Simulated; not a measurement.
Consider the energy of one form of BN over another. The value is E(A) − E(B), in meV per atom.

A: BN (NiAs type, P6₃/mmc), 4 atoms in the cell; this too is a hypothetical structure built by hand, k-point mesh 18×18×10 on the run's own vectors.
```xyz
4
Lattice="2.5001 0.0000 0.0000 -1.2500 2.1651 0.0000 0.0000 0.0000 4.0223" Properties=species:S:1:pos:R:3 pbc="T T T"
B      0.0000     0.0000     0.0000
B      0.0000     0.0000     2.0111
N      0.0000     1.4434     1.0056
N      1.2500     0.7217     3.0167
```

B: BN (rock salt, Fm-3m), 2 atoms in the cell; this is a structure built by hand that this text hasn't matched to a measured one, k-point mesh 18×18×18 on the run's own vectors.
```yaml
crystal:
  lattice:
    - [0.00000, 1.75171, 1.75171]
    - [1.75171, 0.00000, 1.75171]
    - [1.75171, 1.75171, 0.00000]
  atoms:
    - { symbol: B, position: [0.00000, 0.00000, 0.00000] }
    - { symbol: N, position: [0.50000, 0.50000, 0.50000] }
```

All numbers come from an electronic-structure code, plane waves with PAW, the program's default PAW set, cutoff 420 eV, 500 eV for r2SCAN. The structures are at rest with PBE; other levels are single points on them. HSE06 runs on coarser k-point meshes, mended by the PBE difference between the two meshes. Neutral cells; Fermi-Dirac smearing of at most 0.05 eV in the solids, energies taken to zero width. The lattices are those relaxed with PBE, so at other levels the solids can be strained, which adds to the spread. A dispersion term (D3(BJ), or D4 for r2SCAN) was computed beside these levels and is taken off wherever the name lacks it. Nuclei at rest; no vibrational terms.

### Question
Estimate the value that HSE06 returns for this input.

### Answer
10 meV/atom for A less B, so BN (rock salt, Fm-3m) (B) lies lower.

### Question
What does r2SCAN give, and how far is it from HSE06?

### Answer
```json
[
 {"Method": "r2SCAN", "value (meV/atom)": "6", "less HSE06": "-4"}
]
```

These two levels differ by 4 meV/atom, r2SCAN giving 6 and HSE06 10.
